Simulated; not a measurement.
Bi2(Te,Se)3: Bi18Se22Te5

A 45-atom cell of Bi2(Te,Se)3 started in the tetradymite structure, site fractions Te 0.185, Se 0.815, short-range order +0.02 among the nearest mixed sites (0 is random, a negative value favours unlike neighbours), space group P1 at the end.

The mixing enthalpy is taken against the end members in the tetradymite type, relaxed in the same cell and mesh.

All values below come from PBE+D3(BJ) (plane waves to 420 eV, PAW). Scalar-relativistic, without spin–orbit coupling; with elements this heavy it can move edges by tenths of an eV. Its k-point mesh 2×2×3, Fermi–Dirac width 0.01 eV.

volume per atom: 29.30 Å³
Bi–Se bonds: 2.983 Å on average, from 2.844 to 3.126 (90)
Bi–Te bonds: 3.076 Å on average, from 3.014 to 3.169 (18)
mixing enthalpy per site of the mixed sublattice: 10 meV
departure of the mean lattice parameter from Vegard's line: +0.2 %
PBE gap over the mesh and listed points off it: 0.17 eV

```
CELL_PARAMETERS angstrom
     12.55710     0.00186     0.01210
     -6.27694    10.87401    -0.02420
      0.00894    -2.43275     9.66045
ATOMIC_POSITIONS crystal
  Bi 0.13232 0.26542 0.19580
  Bi 0.13316 0.59609 0.19493
  Bi 0.12950 0.93613 0.19186
  Bi 0.46601 0.26639 0.19801
  Bi 0.46070 0.59406 0.20530
  Bi 0.46874 0.93637 0.19112
  Bi 0.79782 0.26212 0.19601
  Bi 0.80162 0.60202 0.21011
  Bi 0.80934 0.94318 0.20101
  Bi 0.20105 0.39903 0.80196
  Bi 0.19517 0.73105 0.80882
  Bi 0.20044 0.06782 0.79800
  Bi 0.53044 0.39460 0.79544
  Bi 0.53309 0.73027 0.79602
  Bi 0.53623 0.07185 0.80193
  Bi 0.86632 0.40089 0.80503
  Bi 0.86928 0.73305 0.79513
  Bi 0.86715 0.06629 0.79608
  Se 0.99964 0.00118 0.98944
  Se 0.99761 0.32911 0.99638
  Se 0.99519 0.66509 0.00583
  Se 0.33271 0.00177 0.99567
  Se 0.33332 0.33102 0.99806
  Se 0.33651 0.66666 0.99835
  Se 0.66770 0.99717 0.99214
  Se 0.66822 0.33750 0.00409
  Te 0.66712 0.66637 0.00328
  Se 0.07263 0.14328 0.63553
  Se 0.07091 0.47423 0.64435
  Se 0.07398 0.80842 0.63774
  Se 0.40464 0.13935 0.63435
  Se 0.40248 0.47104 0.63657
  Te 0.39532 0.80125 0.61857
  Se 0.73839 0.14656 0.63868
  Se 0.73669 0.47257 0.63834
  Se 0.73882 0.80499 0.63491
  Se 0.25535 0.51888 0.36281
  Te 0.26273 0.86603 0.37534
  Se 0.26053 0.19175 0.35840
  Se 0.59214 0.52234 0.36550
  Te 0.60237 0.86730 0.38103
  Se 0.59523 0.19073 0.35790
  Te 0.93491 0.52564 0.38839
  Se 0.93287 0.86486 0.36242
  Se 0.93362 0.19826 0.36335
```
